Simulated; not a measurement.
Defect: Br vacancy in KBr (Fm-3m), charge state +1. All values below come from PBE, PAW (plane waves to 420 eV).

64-site cell at the relaxed PBE lattice, the Γ point alone, smearing 0.01 eV, spin-restricted, no finite-size correction. Static, classical nuclei. The charge state is imposed; whether it is stable for some Fermi level was not computed. Forms of the defect that were not tried may lie lower.

Barriers: single points on a 2×2×2 k-point mesh shifted by half a step at the bands' geometries.

Relaxed starting cell (atoms counted from 1):

```yaml
crystal:
  lattice:
    - [13.40156, 0.00000, 0.00000]
    - [0.00000, 13.40156, 0.00000]
    - [0.00000, 0.00000, 13.40156]
  atoms:
    - { symbol: K, position: [0.98418, 0.00030, 0.00006] }
    - { symbol: K, position: [0.99817, 0.00026, 0.50014] }
    - { symbol: K, position: [0.99827, 0.50037, 0.99991] }
    - { symbol: K, position: [0.99900, 0.50030, 0.50015] }
    - { symbol: K, position: [0.51487, 0.99984, 0.99995] }
    - { symbol: K, position: [0.50125, 0.00016, 0.49994] }
    - { symbol: K, position: [0.50135, 0.50011, 0.00022] }
    - { symbol: K, position: [0.50076, 0.50002, 0.50023] }
    - { symbol: Br, position: [0.24979, 0.00014, 0.50000] }
    - { symbol: Br, position: [0.24989, 0.50003, 0.00021] }
    - { symbol: Br, position: [0.24978, 0.50001, 0.50026] }
    - { symbol: Br, position: [0.74967, 0.00006, 0.99999] }
    - { symbol: Br, position: [0.74966, 0.00011, 0.49994] }
    - { symbol: Br, position: [0.74973, 0.50019, 0.00002] }
    - { symbol: Br, position: [0.74973, 0.50001, 0.50019] }
    - { symbol: K, position: [0.99797, 0.25155, 0.25152] }
    - { symbol: K, position: [0.99868, 0.25177, 0.74864] }
    - { symbol: K, position: [0.99813, 0.74877, 0.25136] }
    - { symbol: K, position: [0.99823, 0.74918, 0.74865] }
    - { symbol: K, position: [0.50108, 0.25148, 0.25113] }
    - { symbol: K, position: [0.50086, 0.25175, 0.74877] }
    - { symbol: K, position: [0.50101, 0.74875, 0.25159] }
    - { symbol: K, position: [0.50101, 0.74907, 0.74868] }
    - { symbol: Br, position: [0.24970, 0.24545, 0.24532] }
    - { symbol: Br, position: [0.25004, 0.24540, 0.75489] }
    - { symbol: Br, position: [0.24932, 0.75472, 0.24545] }
    - { symbol: Br, position: [0.24965, 0.75498, 0.75494] }
    - { symbol: Br, position: [0.74983, 0.24899, 0.24904] }
    - { symbol: Br, position: [0.74981, 0.24928, 0.75093] }
    - { symbol: Br, position: [0.74945, 0.75112, 0.24920] }
    - { symbol: Br, position: [0.74973, 0.75130, 0.75116] }
    - { symbol: K, position: [0.24944, 0.99997, 0.26549] }
    - { symbol: K, position: [0.24975, 0.00024, 0.73424] }
    - { symbol: K, position: [0.24960, 0.50009, 0.25169] }
    - { symbol: K, position: [0.24959, 0.50026, 0.74843] }
    - { symbol: K, position: [0.74955, 0.99995, 0.25158] }
    - { symbol: K, position: [0.74973, 0.00062, 0.74852] }
    - { symbol: K, position: [0.74972, 0.50012, 0.25078] }
    - { symbol: K, position: [0.74958, 0.50012, 0.74966] }
    - { symbol: Br, position: [0.00412, 0.00040, 0.24544] }
    - { symbol: Br, position: [0.00439, 0.00038, 0.75466] }
    - { symbol: Br, position: [0.00048, 0.50019, 0.24906] }
    - { symbol: Br, position: [0.00095, 0.50042, 0.75118] }
    - { symbol: Br, position: [0.49448, 0.99990, 0.24500] }
    - { symbol: Br, position: [0.49492, 0.00009, 0.75462] }
    - { symbol: Br, position: [0.49868, 0.50002, 0.24912] }
    - { symbol: Br, position: [0.49880, 0.50021, 0.75116] }
    - { symbol: K, position: [0.24992, 0.26566, 0.00041] }
    - { symbol: K, position: [0.25011, 0.25168, 0.49976] }
    - { symbol: K, position: [0.24976, 0.73444, 0.00010] }
    - { symbol: K, position: [0.24980, 0.74833, 0.50012] }
    - { symbol: K, position: [0.75006, 0.25142, 0.99998] }
    - { symbol: K, position: [0.74988, 0.25082, 0.50002] }
    - { symbol: K, position: [0.74962, 0.74870, 0.00015] }
    - { symbol: K, position: [0.74974, 0.74939, 0.50035] }
    - { symbol: Br, position: [0.00448, 0.24544, 0.99980] }
    - { symbol: Br, position: [0.00095, 0.24916, 0.50013] }
    - { symbol: Br, position: [0.00439, 0.75511, 0.00019] }
    - { symbol: Br, position: [0.00077, 0.75121, 0.50021] }
    - { symbol: Br, position: [0.49507, 0.24539, 0.00020] }
    - { symbol: Br, position: [0.49884, 0.24903, 0.49986] }
    - { symbol: Br, position: [0.49493, 0.75485, 0.00016] }
    - { symbol: Br, position: [0.49865, 0.75107, 0.50007] }
```
Cell charge +1.

End state 1 differs by these moves (Å; atoms that move under 0.08 Å are left out):

```tsv
atom	element	Δx	Δy	Δz
1	K	0.19	0.01	0.01
5	K	-0.19	0.01	0.01
9	Br	0.00	-0.07	0.05
10	Br	0.00	0.05	-0.08
19	K	-0.19	0.00	0.01
23	K	0.19	0.01	0.01
25	Br	0.00	0.05	-0.08
26	Br	0.00	-0.07	0.05
27	Br	0.00	3.21	3.20
32	K	0.00	0.01	-0.22
33	K	0.00	0.19	0.20
35	K	0.00	-0.23	0.01
41	Br	0.00	-0.08	-0.08
44	Br	0.05	-0.02	0.06
45	Br	0.00	-0.08	-0.07
48	K	0.00	-0.22	0.00
50	K	-0.01	0.20	0.19
51	K	0.00	0.01	-0.22
58	Br	0.00	-0.08	-0.08
62	Br	0.00	-0.07	-0.08
```

### Question
What is the computed forward and backward barriers to end state 1 (PBE, PAW)?

### Answer
forward 0.63 eV, backward 0.63 eV; at the saddle point atom 27 has neighbours 2 K at 2.99 Å. The saddle point's order was not checked, and it lies on a symmetry element of the cell, where a band can be held.
